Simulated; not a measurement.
**PbZrO$_{3}$ (space group R3c, No. 161; a hypothetical phase, not in the database extracts checked)**

```cif
data_O6Pb2Zr2
_chemical_formula_sum 'Pb2 Zr2 O6'
_space_group_name_H-M_alt 'P 1'
_space_group_IT_number 1
_cell_length_a 5.97091
_cell_length_b 5.97091
_cell_length_c 5.97091
_cell_angle_alpha 59.348
_cell_angle_beta 59.348
_cell_angle_gamma 59.348
loop_
_space_group_symop_operation_xyz
  'x, y, z'
loop_
_atom_site_label
_atom_site_type_symbol
_atom_site_fract_x
_atom_site_fract_y
_atom_site_fract_z
_atom_site_occupancy
Pb1 Pb 0.71224 0.71224 0.71224 1
Pb2 Pb 0.21224 0.21224 0.21224 1
Zr1 Zr 0.98511 0.98511 0.98511 1
Zr2 Zr 0.48511 0.48511 0.48511 1
O1 O 0.78532 0.26469 0.70234 1
O2 O 0.26469 0.70234 0.78532 1
O3 O 0.70234 0.78532 0.26469 1
O4 O 0.28532 0.20234 0.76469 1
O5 O 0.20234 0.76469 0.28532 1
O6 O 0.76469 0.28532 0.20234 1
```

Method: PBE (PAW; 420 eV plane waves; no spin-orbit coupling). k-mesh 7×7×7 (Γ-centred); smearing 0.05 eV (Fermi–Dirac).

```yaml
volume_per_atom: 14.83 Å³
density: 7.76 g/cm³
band_gap: 3.06 eV, direct at F
Lowest conduction-band minima above the VBM: F (1/2, 0, 1/2) 3.06 eV; T (1/2, 1/2, 1/2) 3.61 eV; L (0, 0, 1/2) 3.67 eV; Γ 3.68 eV
total_energy: -3559.501 eV/atom (σ→0; compares only within this code and set-up)
```

Spin-orbit coupling, missing from the scalar runs, can matter with Pb. Stability against distortions was not tested.
